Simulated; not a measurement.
The structure below was relaxed with plane-wave PAW DFT at the PBEsol level (unnamed code 420 eV), no spin-orbit coupling, at pressure 1.5 GPa.

```
CELL_PARAMETERS angstrom
      1.65153     0.95351    13.52057
     -1.65153     0.95351    13.52057
      0.00000    -1.90702    13.52057
ATOMIC_POSITIONS crystal
  Hf 0.36581 0.36581 0.36581
  Hf 0.63419 0.63419 0.63419
  Al 0.91177 0.91177 0.91177
  Al 0.08823 0.08823 0.08823
  Al 0.18944 0.18944 0.18944
  Al 0.81056 0.81056 0.81056
  C  0.26738 0.26738 0.26738
  C  0.73262 0.73262 0.73262
  C  0.00000 0.00000 0.00000
  C  0.13589 0.13589 0.13589
  C  0.86411 0.86411 0.86411
```

Task: Find the space group and the Wyckoff positions.

Result: Space group R-3m, hexagonal axes (No. 166); a = 3.3031 Å, b = 3.3031 Å, c = 40.5617 Å, α = 90.00°, β = 90.00°, γ = 120.00°

```
atom  site  symmetry       x       y       z
----  ----  --------  ------  ------  ------
Hf      6c        3m  0.0000  0.0000  0.3658
Al      6c        3m  0.0000  0.0000  0.0882
Al      6c        3m  0.0000  0.0000  0.1894
C       6c        3m  0.0000  0.0000  0.2674
C       3a       -3m  0.0000  0.0000  0.0000
C       6c        3m  0.0000  0.0000  0.1359
```

Task: Describe the coordination.

Result: The crystal has 33 atoms in its conventional cell. Lattice parameters: a = b = 3.3031 Å, c = 40.5617 Å, α = β = 90.00°, γ = 120.00°. Hf is coordinated by 6 C at 2.318–2.341 Å and 3 Al at 2.958 Å. Al1 is coordinated by 1 C at 1.933 Å and 3 C at 2.110 Å and 3 Hf at 2.958 Å. Al2 sees 3 C at 1.934 Å and 1 C at 2.172 Å and 3 Al at 2.655 Å. C1 sees 3 Al at 2.110 Å and 3 Hf at 2.341 Å (octahedral). C2 is surrounded by 6 Hf at 2.318 Å (octahedral). C3 has 4 Al at 1.933 Å and 1 Al at 2.172 Å (trigonal bipyramidal). (Neighbours: up to the widest gap in distance over summed covalent radii, below 1.35, at either atom; some metal-metal contacts, such as Hf-Hf, are left out.)

Load acts through the strain it causes; cell and atoms are relaxed under it. No phonon test of stability was made. All final runs are without spin polarisation. The cell was made from Hf2Al4C5 (space group R-3m, No. 166; a cell from a computed database, its experimental status unchecked) by this change: pressure 1.5 GPa.
